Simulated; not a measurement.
A periodic model of amorphous Li29P10O35N3:

```
CELL_PARAMETERS angstrom
      9.40582     0.00000     0.00000
      0.00000     9.40582     0.00000
      0.00000     0.00000     9.40582
ATOMIC_POSITIONS crystal
  Li 0.14070 0.15386 0.37887
  Li 0.10961 0.46891 0.29599
  Li 0.72945 0.52727 0.97507
  Li 0.25555 0.46192 0.62218
  Li 0.65101 0.46340 0.43954
  Li 0.00666 0.66557 0.45241
  Li 0.99838 0.58936 0.06445
  Li 0.57052 0.18890 0.51896
  Li 0.40976 0.64634 0.41969
  Li 0.73703 0.03557 0.71414
  Li 0.36902 0.20444 0.71538
  Li 0.38454 0.15428 0.13670
  Li 0.03401 0.06641 0.77288
  Li 0.16402 0.33471 0.05634
  Li 0.50095 0.95441 0.65535
  Li 0.02916 0.85061 0.27548
  Li 0.56398 0.76629 0.99789
  Li 0.23924 0.67253 0.15166
  Li 0.64309 0.30595 0.75069
  Li 0.60453 0.32538 0.19141
  Li 0.90827 0.90271 0.61403
  Li 0.89104 0.14582 0.03196
  Li 0.83600 0.65711 0.23049
  Li 0.20601 0.62064 0.86107
  Li 0.67198 0.95436 0.23893
  Li 0.14193 0.95428 0.07647
  Li 0.54783 0.05729 0.90927
  Li 0.89499 0.70196 0.78567
  Li 0.48245 0.65601 0.72807
  P  0.86911 0.33738 0.24394
  P  0.96334 0.38181 0.82063
  P  0.33942 0.33365 0.38743
  P  0.89209 0.27113 0.54182
  P  0.42475 0.44682 0.94330
  P  0.22173 0.84049 0.60380
  P  0.30839 0.90762 0.87805
  P  0.70659 0.75215 0.50614
  P  0.35464 0.91433 0.31655
  P  0.83718 0.87875 0.98537
  O  0.02691 0.52895 0.85539
  O  0.73402 0.78035 0.34596
  O  0.84332 0.68927 0.57712
  O  0.38496 0.76632 0.25611
  O  0.26114 0.27774 0.25205
  O  0.58117 0.64349 0.53004
  O  0.80406 0.37766 0.85571
  O  0.04733 0.65470 0.25178
  O  0.76107 0.46342 0.25992
  O  0.32379 0.04219 0.97251
  O  0.35129 0.88900 0.49262
  O  0.82653 0.70775 0.00964
  O  0.53830 0.56886 0.93438
  O  0.68300 0.93367 0.03213
  O  0.48891 0.31572 0.02047
  O  0.91727 0.12017 0.59808
  O  0.08375 0.84596 0.51946
  O  0.98512 0.37635 0.64745
  O  0.20666 0.97240 0.27434
  O  0.47378 0.02129 0.28940
  O  0.73588 0.31679 0.55471
  O  0.45769 0.84696 0.83870
  O  0.50295 0.33313 0.36905
  O  0.28827 0.50138 0.02037
  O  0.28531 0.48774 0.41797
  O  0.67399 0.89621 0.57770
  O  0.29569 0.24047 0.51697
  O  0.98443 0.38078 0.13467
  O  0.55638 0.13240 0.72031
  O  0.26433 0.68821 0.65237
  O  0.78076 0.20908 0.19070
  O  0.38307 0.41276 0.78481
  O  0.94194 0.94256 0.10328
  O  0.04431 0.25266 0.88127
  O  0.21938 0.79711 0.96313
  N  0.88276 0.91991 0.82924
  N  0.22876 0.95737 0.72969
  N  0.96226 0.30210 0.38866
```

Methods: PBE, scalar-relativistic without spin-orbit coupling; r2SCAN, scalar-relativistic without spin-orbit coupling; HSE06, scalar-relativistic without spin-orbit coupling. Neutral PBE cell, which sets geometry, pressure and energy: sampling: a 2×2×2 Γ-centred mesh; Fermi-Dirac width 0.02 eV; no spin polarisation. Exact exchange is cut at the faces of this 9 Å cell, which leaves hybrid gaps a finite-size error.

Preparation: random packing, a CHGNet melt and quench, and a DFT relaxation. O and N atoms were pushed apart during the dynamics, to hinder bonds among them. The hot cell started wider than the set density and was brought back towards it in steps. It is the lowest in DFT energy of 2 quenches. It is a model cell: composition and starting density were chosen by hand, and all elements were melted together. No dispersion term was used. Cooling ran many orders faster than in experiment, which tends to leave more defects and strain. A cell of this size samples the disorder only roughly. The volume was held where the preparation left it.

Give the pressure and the spacing of the highest filled and lowest empty levels.


```yaml
Pressure on a 2×2×2 Γ-centred mesh: -4.3 kbar
Largest force and stress component on that mesh (the relaxation ran on the zone centre alone): 0.03 eV/Å and 1.3 GPa
Level gap on a 2×2×2 Γ-centred mesh (PBE): 3.59 eV
Level gap at the zone centre (PBE): 3.59 eV
Level gap at the zone centre (r2SCAN): 4.03 eV
Level gap at the zone centre (HSE06): 5.00 eV
Distance between the nearest levels spread over more than a fifth of the atoms or a third of the atoms of their main element (six at least) (PBE, zone centre): 4.96 eV
```

At PBE and the zone centre, how localised are the states just below and above the Fermi level (participation number: the atoms over which a state spreads)?

The highest filled state is spread over 2.6 atoms' worth, largest on N75, with weights by element (charge in smoothed Voronoi cells) N 0.61, O 0.23, Li 0.11. The lowest empty state is spread over 67.4 atoms' worth, largest on Li22, with weights by element (charge in smoothed Voronoi cells) O 0.44, Li 0.44, P 0.09.

At PBE the levels at the filled edge of the gap are localised (band-tail or defect states), and the nearest spread-out levels lie 5.0 eV apart at the zone centre.

Cut-offs for bonds: Li-Li 2.86 Å, Li-P 2.61 Å, Li-O 2.40 Å, Li-N 2.39 Å, P-P 2.50 Å, P-O 1.86 Å, P-N 2.14 Å, O-O 1.58 Å, O-N 1.64 Å, N-N 1.70 Å. Two cations that share two anions don't count as bonded, nor two that share one unless they lie closer than Li-Li 2.78 Å, Li-P 2.54 Å, P-P 2.29 Å.

Added carriers, by PBE, scalar-relativistic without spin-orbit coupling on the zone centre alone. Charged cells keep the cell fixed and stand in a uniform background, with no image correction, at a width of 0.01 eV; where the count is odd the moment is locked at 1 μB, unless the neutral cell bore moments. Each starts from the undistorted neutral geometry alone. PBE's self-interaction favours spread-out carriers, so it can miss traps that a hybrid finds.

What happens at PBE when the cell takes an extra electron and the atoms relax?

Relaxation lowers the charged cell by 0.02 eV. The largest moves are Li25 0.03 Å, Li28 0.03 Å, Li3 0.03 Å, O52 0.02 Å. The level that holds the added charge spreads over 65.6 atoms' worth, most on Li22 (weight 0.03): a carrier spread over the cell. No bond crosses its cut-off with a change of over 0.15 Å (metal-metal contacts aside). Made neutral again at that geometry, the cell lies +0.02 eV from the neutral start.

What happens at PBE when the cell takes a hole and the atoms relax?

Relaxation lowers the charged cell by 0.66 eV. The largest moves are Li17 0.22 Å, Li16 0.21 Å, Li13 0.21 Å, Li10 0.19 Å. The level that was emptied spreads over 2.3 atoms' worth, most on N75 (weight 0.65): a localised (trapped) carrier, which neighbours of that atom can share. Bonds formed: Li22-O67. Made neutral again at that geometry, the cell lies +0.99 eV from the neutral start.
